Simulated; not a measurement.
Band offsets of CdTe less MgTe at a (110) junction, both in the zinc blende type (MgTe held in this type, which need not be the stable form) on the lattice of MgTe, plain interfaces, from a 8/10 superlattice relaxed at PBE. Every level ran on that geometry; hybrids on coarser meshes.

Levels used, each named beside its values: PBE (plane waves to 420 eV, PAW); HSE06 (plane waves to 420 eV, PAW). Geometries and values that name no level are of the first. Spin–orbit coupling is left out; with elements this heavy it can move edges by tenths of an eV. Its k-point mesh 5×4×1, Fermi–Dirac width 0.01 eV. HSE06 ran on meshes of its own (4×3×4, 4×3×1); its edges and gaps are taken over the mesh and over extra points off it, mostly where PBE has its edges.

| level | valence offset (eV) | conduction offset (eV) | alignment |
|---|---|---|---|
| PBE | +0.67 | -1.08 | type I |
| HSE06 edges, PBE line-up | ___ | ___ | ___ |
| HSE06 | ___ | ___ | – |

Question: Some entries are withheld; supply them.

Answer: 
- HSE06 edges, PBE line-up, valence offset (eV): +0.72
- HSE06 edges, PBE line-up, conduction offset (eV): -1.03
- HSE06 edges, PBE line-up, alignment: type I
- HSE06, valence offset (eV): +0.71
- HSE06, conduction offset (eV): -1.04

Against the last row, PBE's valence offset differs by -0.04 eV and its conduction offset by -0.04 eV (PBE less that row).
